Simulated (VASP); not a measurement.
## HfO2: energy against volume

HfO2 (fluorite, Fm-3m, 10.305 Å³/atom and stress up to 0.30 GPa in the relaxed cell, cube axes along x, y and z) under an equal strain ε along all three axes. LDA in VASP (plane waves, PAW), 600 eV, 10×10×10 Γ-centred mesh, Gaussian smearing 0.05 eV; ions are relaxed, or left where forces stay under 0.02 eV/Å, within the symmetry of each cell. Against the start cell, which lies near the measured one, the relaxed cell differs by -5.7 % in volume; the values below rest on it.

Here V stands for volume and E for E less E0.

```csv
volume (Å³/atom),E less E0 (meV/atom),pressure (GPa)
9.405,?,?
9.699,36.64,19.64
9.848,20.45,14.14
9.999,9.07,9.00
10.151,2.38,4.19
10.305,0.00,-0.30
10.460,1.89,-4.49
10.617,7.74,-8.39
10.776,17.37,-12.03
10.936,30.64,-15.41
```

Using the third-order Birch-Murnaghan form, a cubic in V^(-2/3), estimate the missing E at V = 9.405 from the other rows, showing the fit.

With u = V^(-2/3) - 0.211, the rows have u = 0.008878, 0.006655, 0.004458, 0.002302, 0.000171, -0.001920, -0.003986, -0.006028, -0.008032. Least squares gives E = 0.025 - 67.33·u + 468937·u² + 358012·u³. Residuals (row less fit): 0.001, -0.001, -0.006, 0.021, -0.027, 0.010, 0.019, -0.022, 0.007; standard error 0.021 (degrees of freedom: 5). Its minimum lies at u = 0.000072, so V0 = (0.211072)^(-3/2) = 10.31. There d²E/du² = 938000, so B0 = (4/9) × 10.31^(-7/3) × 938000 × 0.160218 = 289 GPa (the last factor turns the table's units into GPa). At the withheld row, u = 0.013437, so E = 0.025 - 67.33 × 0.013437 + 468937 × 0.013437² + 358012 × 0.013437³ = 84.657 meV/atom. The calculation gives 84.55 meV/atom, 0.107 meV/atom below the prediction (0.1 % of the range of E in the table). The row lies outside the fitted rows, so this is an extrapolation. From the scatter of the fitted rows alone, a prediction at this place has a standard error of 0.101 meV/atom, so the miss is 1.1 times that.

The primitive cell can neither tilt nor turn polar against its symmetry, as such crystals can under strain. Other structures, which can take over under pressure, weren't tried. The same form fitted to the pressure column gives B0' = 4.3. HfO2 is here the high-temperature cubic form, which is unstable at 0 K; the monoclinic form is the stable one. Rows are the converged runs of the series near zero and its far end; series whose fitted rows scatter by over a few per cent of the range, as at a crossing or softening among them, aren't shown in this form.
